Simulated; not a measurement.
Cell and atoms of amorphous C₈₀:

```xyz
80
Lattice="8.4898 0.0000 0.0000 0.0000 8.4898 0.0000 0.0000 0.0000 8.4898" Properties=species:S:1:pos:R:3 pbc="T T T"
C      3.5151     1.2915     3.9119
C      7.5749     7.9459     4.1612
C      4.7376     3.0041     3.1871
C      8.4029     7.9370     0.3646
C      6.2915     7.7565     1.8470
C      1.0810     0.7478     4.1974
C      6.2726     6.1227     4.3216
C      1.7725     0.3980     7.2076
C      0.0974     8.4603     4.9141
C      6.1079     7.9656     7.7001
C      4.8797     0.6007     3.7230
C      1.9423     3.6359     0.8467
C      5.7464     0.4313     4.8434
C      2.6318     2.6309     6.7479
C      4.0179     5.5113     3.2748
C      2.5114     0.0271     5.9834
C      0.3689     6.2290     7.0239
C      6.4181     7.5107     4.9972
C      3.8585     6.7896     7.1610
C      6.2142     3.2016     1.4557
C      4.4718     5.5147     6.8680
C      0.4538     5.1158     8.0742
C      1.4276     2.2295     0.5143
C      3.9399     6.9778     0.2620
C      1.0555     5.9690     5.5581
C      2.3994     6.1930     5.2670
C      4.8295     7.6556     7.8253
C      1.0372     4.9814     3.1355
C      6.7522     3.7339     4.0582
C      3.1745     1.4606     2.3539
C      7.7007     4.5430     8.4155
C      4.7417     3.4329     8.0697
C      3.9369     0.3643     1.7541
C      3.9241     2.7662     2.0132
C      4.6279     5.7807     0.9380
C      0.8098     7.2202     1.4027
C      7.9024     2.2564     7.2121
C      8.1026     8.3814     6.3760
C      3.3616     5.1802     4.6268
C      5.3302     6.0080     3.2133
C      6.8800     7.4700     6.4468
C      7.2668     5.1158     4.3342
C      6.3986     1.4763     5.4939
C      0.4747     3.7041     5.5022
C      6.8921     8.2116     0.4682
C      5.1424     0.1539     2.4226
C      5.6960     6.3490     1.9074
C      3.9696     2.8552     4.3992
C      7.9026     0.8393     0.8095
C      0.7311     1.2191     2.8768
C      4.0690     2.9620     6.9137
C      5.2164     4.9426     8.0069
C      0.5487     7.8721     7.4638
C      7.3248     6.1871     6.9325
C      7.3937     8.1814     2.7962
C      2.7014     3.7415     4.4984
C      2.8593     3.8551     1.9797
C      8.3181     2.1805     0.1970
C      0.2965     5.0244     4.6276
C      7.4497     3.3579     0.6602
C      3.0057     7.2344     6.0822
C      3.1929     7.9180     1.0941
C      4.7795     3.4044     5.6410
C      7.4040     1.1889     6.4920
C      7.8092     3.2654     6.1791
C      1.9806     3.9752     3.2029
C      3.6405     5.1610     1.9729
C      1.3659     4.8555     0.6416
C      8.0480     0.7960     2.2781
C      1.0913     5.7606     1.7875
C      1.9711     1.6645     7.7078
C      4.4062     4.8806     5.6796
C      1.8952     3.2957     5.7098
C      2.3890     0.6870     4.6889
C      6.3954     3.0190     5.3521
C      1.7606     1.2686     1.8108
C      6.6765     5.2968     7.7658
C      6.0660     3.2925     2.9217
C      1.8586     8.1323     1.4362
C      4.9512     2.9427     0.9023
```

These are PBE-D3(BJ), scalar-relativistic without spin-orbit coupling (plane waves to 420 eV, PAW) values and carry that method's errors.

The cell was made by melting and quenching with the CHGNet potential and then relaxed with DFT. The hot cell started wider than the set density and was brought back towards it in steps. It is the lowest in DFT energy of 2 quenches. It is a model cell: composition and starting density were chosen by hand, and all elements were melted together. The geometry includes D3(BJ) dispersion. A short ab initio anneal came between quench and relaxation. Its density started from a set value of 3.03 and ended at 2.61 g/cm³. Cooling (nominally 1600 K/ps over its main leg) ran many orders faster than in experiment, which tends to leave more defects and strain. A cell of this size samples the disorder only roughly. The volume was free in the relaxation, at fixed shape. Stress components on the final sampling reach 7.6 GPa. On a 2×2×2 Γ-centred mesh force components of up to 0.22 eV/Å stay, since the relaxation ran on one k-point at (1/4, 1/4, 1/4).

Cut-offs for bonds: C-C 1.83 Å.

Q: Give the coordination numbers, mean bond lengths and angles.

A: 
| Item | Result |
|---|---|
| Mean coordination of C | 3.33 (54 with 3, 26 with 4) |
| Mean C-C bond | 1.495 Å (spread 0.083 Å, 133 counted) |
| Bond angle at C | mean 113.9°, spread 12.6° |
